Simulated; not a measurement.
O vacancy in HfSiO4 (I4_1/amd) (start: the O site; 96-site cell, 2×2×2 shifted sampling), charge +2. All values below come from PBE, PAW (plane waves to 420 eV).

```
Property                                               Result
--------------------------------------------  ---------------
total energy of the defect cell               -297627.2104 eV
total energy of the perfect cell              -298173.9767 eV
μ(O) in O2 molecule in a box, atoms added −1     -564.9684 eV
Δμ(O), Si-rich                                      -4.224 eV
valence-band maximum on the cell's zero              9.628 eV
image correction with alignment                      0.215 eV
Fermi level above the maximum                         2.10 eV
```

Work out the formation energy.

E_f = E(defect) − E(perfect) − Σ n μ + q (E_VBM + E_F) + E_corr = 546.766 − (569.192) + (23.456) + (0.215) = 1.25 eV.

This holds for this cell and isn't a converged dilute limit: the potential alignment within the correction is doubtful, the strain field around the vacancy reaches the edge of the cell, and the host wasn't shown to be fully relaxed on this sampling.
